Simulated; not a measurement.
The parent structure is CdTe in the zinc blende structure (space group F-43m, No. 216; a = 6.4892 Å).

It is then changed as follows: every Cd is replaced by Zn; the structure is relaxed again.

Levels (PAW): PBEsol (420 eV, no spin-orbit coupling); HSE06 (420 eV, without spin-orbit coupling).

The geometry is relaxed with PBEsol.

PBEsol lowest conduction level above the VBM at special points: Γ 1.24 eV; L 1.73 eV; X 2.19 eV

With HSE06 at the same geometry, the lowest conduction level above the VBM at special points changes from Γ 1.24 eV; L 1.73 eV; X 2.19 eV to Γ 2.37 eV; L 2.72 eV; X 3.05 eV.

Single points use the geometry relaxed with PBEsol. The levels and masses belong to the bands next to the band gap. No phonon test of stability was made.
